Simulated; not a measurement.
A set of related cells and their work function (top / bottom face where they differ).

Cell A: a slab of Zr (hcp, P6₃/mmc) cut along (0001), 40 atoms, hexagonal cell of 9.69 Å (81.4 Å²), symmetry P3 within 0.02 Å, 11.1 Å thick under 16 Å of vacuum, in-plane vectors held at the crystal's; planes from bottom to top: Zr9 × 4 | Sn | H3; added, foreign or displaced atoms, above the top plane: SnH3 bound through Sn to 1 Zr at 3.01 Å; spin state with PBE: run without spin, k-point mesh 5×5×1.
```
CELL_PARAMETERS angstrom
      9.69273     0.00000     0.00000
      4.84637     8.39415     0.00000
      0.00000     0.00000    27.03263
ATOMIC_POSITIONS crystal
  Zr 0.89060 0.21690 0.29945
  Zr 0.22512 0.22564 0.29930
  Zr 0.54924 0.22512 0.29930
  Zr 0.88496 0.55849 0.29884
  Zr 0.22564 0.54924 0.29930
  Zr 0.55849 0.55654 0.29884
  Zr 0.89251 0.89060 0.29945
  Zr 0.21690 0.89251 0.29945
  Zr 0.55654 0.88496 0.29884
  Zr 0.00000 0.00000 0.39263
  Zr 0.33372 0.00072 0.38818
  Zr 0.66698 0.99875 0.38765
  Zr 0.99875 0.33427 0.38765
  Zr 0.33333 0.33333 0.39382
  Zr 0.66557 0.33372 0.38818
  Zr 0.00072 0.66557 0.38818
  Zr 0.33427 0.66698 0.38765
  Zr 0.66667 0.66667 0.39157
  Zr 0.87845 0.23806 0.48908
  Zr 0.21045 0.21163 0.48637
  Zr 0.57791 0.21045 0.48637
  Zr 0.90486 0.54971 0.48927
  Zr 0.21163 0.57791 0.48637
  Zr 0.54971 0.54543 0.48927
  Zr 0.88349 0.87845 0.48908
  Zr 0.23806 0.88349 0.48908
  Zr 0.54543 0.90486 0.48927
  Zr 0.00000 0.00000 0.57382
  Zr 0.33124 0.00835 0.58475
  Zr 0.66781 0.00053 0.58129
  Zr 0.00053 0.33166 0.58129
  Zr 0.33333 0.33333 0.56732
  Zr 0.66041 0.33124 0.58475
  Zr 0.00835 0.66041 0.58475
  Zr 0.33166 0.66781 0.58129
  Zr 0.66667 0.66667 0.57370
  Sn 0.33333 0.33333 0.67854
  H  0.50068 0.32163 0.70770
  H  0.17769 0.50068 0.70770
  H  0.32163 0.17769 0.70770
```

Cell B: a slab of Zr (hcp, P6₃/mmc) cut along (0001), 40 atoms, hexagonal cell of 9.69 Å (81.4 Å²), symmetry P3 within 0.02 Å, 10.8 Å thick under 16 Å of vacuum, in-plane vectors held at the crystal's; planes from bottom to top: Zr9 × 4 | Sn | H3; added, foreign or displaced atoms, above the top plane: SnH3 bound through Sn to 3 Zr at 3.16 Å; spin state with PBE: run without spin, k-point mesh 5×5×1.
```
SnZr36H3
1.0
    9.69273     0.00000     0.00000
    4.84637     8.39415     0.00000
    0.00000     0.00000    26.73141
Zr Sn H
36 1 3
Direct
  0.88787   0.22279   0.30170
  0.22279   0.22267   0.30170
  0.55658   0.22138   0.30263
  0.88767   0.55699   0.30175
  0.22138   0.55538   0.30263
  0.55538   0.55658   0.30263
  0.88868   0.88767   0.30175
  0.22267   0.88787   0.30170
  0.55699   0.88868   0.30175
  0.99920   0.99986   0.39233
  0.33427   0.99920   0.39233
  0.66740   0.99946   0.39391
  0.99986   0.33427   0.39233
  0.33431   0.33275   0.39367
  0.66627   0.33431   0.39367
  0.99946   0.66647   0.39391
  0.33275   0.66627   0.39367
  0.66647   0.66740   0.39391
  0.89002   0.22168   0.49212
  0.22168   0.22163   0.49212
  0.55650   0.22221   0.49539
  0.88814   0.55523   0.49398
  0.22221   0.55462   0.49539
  0.55462   0.55650   0.49539
  0.88996   0.88814   0.49398
  0.22163   0.89002   0.49212
  0.55523   0.88996   0.49398
  0.00044   0.00150   0.58416
  0.33139   0.00044   0.58416
  0.66822   0.99827   0.58634
  0.00150   0.33139   0.58416
  0.33158   0.32911   0.58614
  0.67264   0.33158   0.58614
  0.99827   0.66685   0.58634
  0.32911   0.67264   0.58614
  0.66685   0.66822   0.58634
  0.44444   0.44444   0.68023
  0.63542   0.35060   0.70633
  0.34731   0.63542   0.70633
  0.35060   0.34731   0.70633
```

Plane-wave PAW calculations with the program, its PAW set soft_1, cutoff 420 eV, 500 eV for r2SCAN. The structures are at rest with PBE, within the held lattices; other levels are single points on them. Neutral cells; Fermi-Dirac smearing of at most 0.10 eV in the solids, energies taken to zero width. The lattices are those relaxed with PBE, so at other levels the solids can be strained, which adds to the spread. Larger cells are relaxed on a coarser mesh till forces fall under 0.03 eV/Å, which some starts already meet. No structure search was made; lower ones may exist. Spin-orbit coupling is left out. Values are for these cell sizes. A dispersion term ran beside these levels; it doesn't touch the electrons. Vacuum level less Fermi level; the slabs are metallic.

**Question.** Predict the work function (top / bottom face where they differ) (eV) of each cell with r2SCAN.

**Answer.** 
```tsv
cell	r2SCAN
A	4.61 / 4.24
B	4.42 / 4.24
```

With r2SCAN the top face's value of A exceeds that of B by 0.19 eV.

**Question.** Does the picture change with the functional?

**Answer.** 
| cell | PBE |
|---|---|
| A | 4.54 / 4.16 |
| B | 4.37 / 4.16 |

With PBE the top face's value of A exceeds that of B by 0.17 eV.
